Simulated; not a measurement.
## BeS (zinc blende type) under epitaxial strain on (110)

In-plane vectors held, the normal and the atoms relaxed at PBE; strains carry about 0.1 % of mesh error. Materials are held in the type named, stable or not.

Methods: PBE (plane waves to 420 eV, PAW); r2SCAN (plane waves to 500 eV, PAW); PBE with spin-orbit coupling (plane waves to 420 eV, PAW); HSE06 (plane waves to 420 eV, PAW); HSE06 with spin-orbit coupling (plane waves to 420 eV, PAW). Geometries and values that name no level are of the first. Values not marked SOC have no spin–orbit coupling; PBE gaps are too small against experiment. HSE06 ran on meshes of its own (6×5×6, 5×4×5, 6×4×6); its edges and gaps are taken over the mesh and over extra points off it, mostly where PBE has its edges.

```
in-plane lattice of  strain a1 (%)  strain a2 (%)  strain along the normal (%)  PBE gap (eV)  HSE06 gap (eV)  HSE06+SOC gap (eV)
-------------------  -------------  -------------  ---------------------------  ------------  --------------  ------------------
BP                           -6.72          -6.72                        +4.16          1.84            2.75                   –
GaN                          -6.72          -6.72                        +4.15          1.85            2.75                2.75
ZnO                          -5.29          -5.29                        +3.06          2.21            3.14                   –
BAs                          -1.36          -1.38                        +0.67          2.97            3.92                3.90
BeSe                         +6.20          +6.19                        -2.14          2.93            3.88                   –
```
